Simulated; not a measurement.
Consider Nb$_{2}$O$_{5}$ (space group C2/c, No. 15).

```yaml
crystal:
  lattice:
    - [6.39352, -2.44326, 0.00000]
    - [6.39352, 2.44326, 0.00000]
    - [-1.37711, 0.00000, 5.37817]
  atoms:
    - { symbol: Nb, position: [0.61795, 0.10078, 0.24543] }
    - { symbol: Nb, position: [0.38205, 0.89922, 0.75457] }
    - { symbol: Nb, position: [0.89922, 0.38205, 0.25457] }
    - { symbol: Nb, position: [0.10078, 0.61795, 0.74543] }
    - { symbol: O, position: [0.27600, 0.13526, 0.12799] }
    - { symbol: O, position: [0.72400, 0.86474, 0.87201] }
    - { symbol: O, position: [0.86474, 0.72400, 0.37201] }
    - { symbol: O, position: [0.13526, 0.27600, 0.62799] }
    - { symbol: O, position: [0.10577, 0.89423, 0.75000] }
    - { symbol: O, position: [0.89423, 0.10577, 0.25000] }
    - { symbol: O, position: [0.66271, 0.55871, 0.97660] }
    - { symbol: O, position: [0.33729, 0.44129, 0.02340] }
    - { symbol: O, position: [0.44129, 0.33729, 0.52340] }
    - { symbol: O, position: [0.55871, 0.66271, 0.47660] }
```

Calculations: PBEsol (plane waves to 420 eV, PAW, no spin-orbit coupling).

For the base:

| Item | Value |
|---|---|
| Volume per atom | 12.00 Å³ |

Modification: a hydrostatic pressure of 3 GPa.

**Question.** Predict the new volume per atom.

**Answer.** The volume per atom drops by 0.33 Å³, from 12.00 Å³ to 11.67 Å³.

Load acts through the strain it causes; cell and atoms are relaxed under it. Whether these cells are dynamically stable was not tested.

The program is a first-principles code.
